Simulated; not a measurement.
## Pulling apart zinc-blende GaAs on a (110) plane

A periodic column of 12 atoms of zinc-blende GaAs on a (110) plane, 12.2 Å high with a cross-section of 23.34 Å², is opened rigidly by δ between two planes (AsGa and AsGa) that lie 2.03 Å apart in the crystal; no atom relaxes. E is the energy per area over the closed crystal. It reaches 2.03 J/m² at δ = 3.5 Å and 2.052 J/m² at 7 Å, which is taken as W, the work of separation into unrelaxed faces. Rose's binding relation, made for metals, has E = W·[1 - (1 + t)·exp(-t)] with t = δ/λ, so each row gives a t, and t should be a line through zero in δ. At large t a small error in W moves t much: 1 % in W is about 0.05 at t = 3. Calculation: PBE (plane waves to 420 eV, PAW). All rows share a 7×5×3 k mesh and Fermi-Dirac smearing of 0.05 eV (energies taken to zero smearing), without spin polarisation or spin-orbit coupling.

| δ (Å) | t | E (J/m²) |
|---|---|---|
| 0.30 | 0.52 | 0.195 |
| 0.45 | 0.78 | 0.379 |
| 0.60 | 1.05 | 0.583 |
| 0.80 | 1.43 | 0.858 |
| 1.00 | 1.82 | 1.112 |
| 1.70 | ? | ? |

Fit t of the 5 rows that show it with a straight line. With u = δ - 0.63, the rows have u = -0.33000, -0.18000, -0.03000, 0.17000, 0.37000. Means: u 0, t 1.120. About the means, the sum of products is 0.57300 and the sum of squares of u is 0.30800; the slope is their ratio. Least squares gives t = 1.120 + 1.860·u. Residuals (row less fit): 0.014, -0.005, -0.014, -0.006, 0.012; standard error 0.014 (degrees of freedom: 3). The slope gives λ = 0.54 Å, and the line's value at δ = 0 is -0.05, where the relation has zero. The relation's largest opening stress is W/(e·λ) = 2.052/(2.718 × 0.54) × 10 = 14 GPa; the steepest step between computed openings has 14 GPa.

Task: What does the fit predict for t at δ = 1.70, and how far is the calculated value from it?

Result: u = 1.07000, so t = 1.120 + 1.860 × 1.07000 = 3.110. The calculation gives 3.25, 0.140 above the prediction (5.1 % of the range of t in the table). The row lies outside the fitted rows, so this is an extrapolation.

At this level the closed crystal has almost no gap. Openings of 0.15, 1.3, 2.2 and 2.8 Å were run too and aren't shown. Only series are tabulated where E rises all the way to W of 0.6 J/m² or more and the shown t lie near a line through zero, so the table doesn't show how often the relation holds.

In energy, the predicted t means E = 2.052 × [1 - (1 + 3.11)·exp(-3.11)] = 1.68 J/m², against 1.72 J/m² from the run.

Each row is one calculation, so residuals can be the form's limits or numerical noise.
